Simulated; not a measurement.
Consider a 16-atom cell of (Ru,Ta) started in the hexagonal close-packed structure, site fractions Ru 0.500, Ta 0.500, short-range order -0.33 among the nearest mixed sites (0 is random, a negative value favours unlike neighbours), space group Pnma at the end, an ordered arrangement that its symmetry holds, its cell sheared by up to 5° against the end member's. Its start:

```yaml
crystal:
  lattice:
    - [0.00000, -5.35535, -4.51241]
    - [0.00000, 5.35535, -4.51241]
    - [5.36031, 0.00000, 4.51241]
  atoms:
    - { symbol: Ta, position: [0.54346, 0.44737, 0.24083] }
    - { symbol: Ru, position: [0.19861, 0.54130, 0.98990] }
    - { symbol: Ru, position: [0.69861, 0.04130, 0.98990] }
    - { symbol: Ru, position: [0.33371, 0.17639, 0.76010] }
    - { symbol: Ta, position: [0.42763, 0.83154, 0.50917] }
    - { symbol: Ta, position: [0.92763, 0.33154, 0.50917] }
    - { symbol: Ta, position: [0.04346, 0.94737, 0.24083] }
    - { symbol: Ru, position: [0.83371, 0.67639, 0.76010] }
    - { symbol: Ru, position: [0.54129, 0.19861, 0.48990] }
    - { symbol: Ru, position: [0.17639, 0.33371, 0.26010] }
    - { symbol: Ru, position: [0.67639, 0.83371, 0.26010] }
    - { symbol: Ta, position: [0.33154, 0.92763, 0.00917] }
    - { symbol: Ta, position: [0.44737, 0.54345, 0.74083] }
    - { symbol: Ta, position: [0.94737, 0.04346, 0.74083] }
    - { symbol: Ru, position: [0.04129, 0.69861, 0.48990] }
    - { symbol: Ta, position: [0.83154, 0.42763, 0.00917] }
```

Method: r2SCAN (plane waves to 500 eV, PAW). No spin–orbit coupling; the runs are not spin-polarised. Its k-point mesh 6×6×6, Fermi–Dirac width 0.05 eV.

**Question.** Predict the alloy's volume and bond lengths.

**Answer.** 
| Item | Result |
|---|---|
| volume per atom | 15.95 Å³ |
| Ru–Ta bonds | 2.809 Å on average, from 2.563 to 3.383 (64) |
| Ta–Ta bonds | 3.334 Å on average, from 3.002 to 3.651 (32) |
| Ru–Ru bonds | 2.882 Å on average, from 2.881 to 2.882 (16) |
| check of the structure type | not passed: over a tenth of the atoms count other neighbours than the ideal type within 1.2 times their shortest bond (scaled by covalent radii), so no mixing enthalpy is given |
